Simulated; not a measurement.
SiF₄ (I-43m, No. 217, 5 atoms in the cell), treated with PBE (plane waves, PAW).

Settings: plane-wave cutoff 520 eV, 10×10×10 k mesh, Fermi–Dirac smearing 0.01 eV, scalar-relativistic PAW data made under PBE.

Response to compression and expansion:

```csv
V (Å³/atom),P (GPa),direct gap at Γ (eV),smallest gap on the k mesh (eV)
18.706,0.14,8.176,7.812
19.096,0.09,8.157,7.817
19.486,0.01,8.138,7.819
19.876,-0.01,8.123,7.825
20.265,-0.08,8.107,7.828
```

The fundamental gap (7.82 eV at the equilibrium volume, with added k points) lies elsewhere than Γ–Γ.

Note: the relaxation could not lower the start's symmetry, so the cell can be a saddle point above a distorted one.
